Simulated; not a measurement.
The starting structures come from a database of crystals and need not be the phases stable at ambient conditions.

 Where the default PAW files enter, the runs use the earlier of the program's two default sets.

**Evanescent states of HgSe (P3_221, not sure to be the ambient phase, 6 atoms a cell, 25.8 Å³ an atom) along the normal of (100)**

The numbers are results of PBEsol (plane waves, PAW), not measurements.

The gap is the functional's own, uncorrected, and κ follows it; spin-orbit coupling is left out. Mid-gap values are interpolated between the computed energies.

Energies count from the valence-band top; κ is the least over a 8×4 mesh across the current.

```csv
E (eV),κ (1/Å),where
0.03,0.064,off Γ
0.07,0.085,off Γ
0.12,0.097,off Γ
0.17,?,off Γ
0.23,?,off Γ
0.28,?,off Γ
0.33,?,off Γ
0.38,?,Γ
0.42,?,Γ
0.47,0.113,Γ
0.53,0.100,Γ
0.57,0.080,Γ
```

Task: Fill in the missing entries.

Result: 
- 0.17, κ (1/Å): 0.108
- 0.23, κ (1/Å): 0.117
- 0.28, κ (1/Å): 0.125
- 0.33, κ (1/Å): 0.132
- 0.38, κ (1/Å): 0.131
- 0.42, κ (1/Å): 0.123
